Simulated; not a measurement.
A structure of (V,Cr)2AlC alloy cell AlCrVC (211 MAX phase start) off equilibrium:

```
CELL_PARAMETERS angstrom
      2.88773     0.00000     0.00000
      0.00000     5.00201    -0.00108
      0.00000    -0.00281    12.77561
ATOMIC_POSITIONS crystal
  Cr 0.00000 0.33370 0.08531
  Cr 0.50000 0.83343 0.08521
  V  0.50000 0.16633 0.91606
  V  0.00000 0.66658 0.91607
  Cr 0.50000 0.16628 0.58237
  V  0.00000 0.66759 0.58431
  V  0.00000 0.33148 0.41223
  Cr 0.50000 0.83432 0.41448
  Al 0.00000 0.33075 0.74890
  Al 0.50000 0.83375 0.75025
  Al 0.50000 0.16521 0.24793
  Al 0.00000 0.67019 0.24966
  C  0.00000 0.00014 0.00483
  C  0.50000 0.49995 0.00460
  C  0.00000 0.00033 0.49919
  C  0.50000 0.49996 0.49858
```

Calculation: PBE (plane waves to 420 eV, PAW). No spin–orbit coupling; the runs are not spin-polarised. Its k-point mesh 10×6×3, Fermi–Dirac width 0.05 eV.

Task: What forces act on the atoms (eV/Å, in the order given), and what is the pressure?

Result: 
| atom | Fx | Fy | Fz |
|---|---|---|---|
| Cr1 | 0.000 | -0.015 | 0.191 |
| Cr2 | 0.000 | 0.040 | -0.028 |
| V3 | 0.000 | 0.008 | 0.248 |
| V4 | 0.000 | -0.013 | 0.070 |
| Cr5 | 0.000 | 0.161 | 0.184 |
| V6 | 0.000 | -0.183 | -0.010 |
| V7 | 0.000 | 0.222 | 0.272 |
| Cr8 | 0.000 | -0.160 | 0.076 |
| Al9 | 0.000 | -0.086 | -0.257 |
| Al10 | 0.000 | 0.119 | -0.141 |
| Al11 | 0.000 | -0.146 | -0.204 |
| Al12 | 0.000 | 0.109 | -0.099 |
| C13 | 0.000 | -0.023 | -0.068 |
| C14 | 0.000 | 0.005 | -0.021 |
| C15 | 0.000 | -0.036 | -0.137 |
| C16 | 0.000 | -0.001 | -0.076 |

Pressure: 0.15 GPa.
